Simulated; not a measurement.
**A computed series for CsSnBr3: element substitutions**

The reference is CsSnBr₃ in the cubic perovskite structure (space group Pm-3m, No. 221).

```
CELL_PARAMETERS angstrom
      5.76450     0.00000     0.00000
      0.00000     5.76450     0.00000
      0.00000     0.00000     5.76450
ATOMIC_POSITIONS crystal
  Cs 0.00000 0.00000 0.00000
  Sn 0.50000 0.50000 0.50000
  Br 0.00000 0.50000 0.50000
  Br 0.50000 0.50000 0.00000
  Br 0.50000 0.00000 0.50000
```

Each row replaces one element on all its sites; cell and atoms are relaxed.

Computed with an electronic-structure code, PBEsol, PAW, cutoff 420 eV, scalar-relativistic without spin-orbit coupling.

```tsv
change	band gap	density
base	0.22 eV	4.26 g/cm³
Cs → Na	0.13 eV	3.38 g/cm³
Sn → Mo	zero	5.07 g/cm³
Br → I	0.10 eV	4.56 g/cm³
```

The magnetic state is the one reached from the starting moments; the real material's order can differ, and small cells can't hold many antiferromagnetic ones. With I present, leaving out spin-orbit coupling can change the band edges. Stability against distortions was not tested. As relaxed here, NaSnBr3 and CsMoBr3 are hypothetical phases, not in the database extracts checked. No Hubbard U is applied, and correlation can decide whether such a compound is a metal. Many cubic perovskites are stable only at high temperature; tilts and polar distortions were not tested. The zero or small gap of NaSnBr3, CsSnBr3 and CsSnI3 can change with the level of theory.
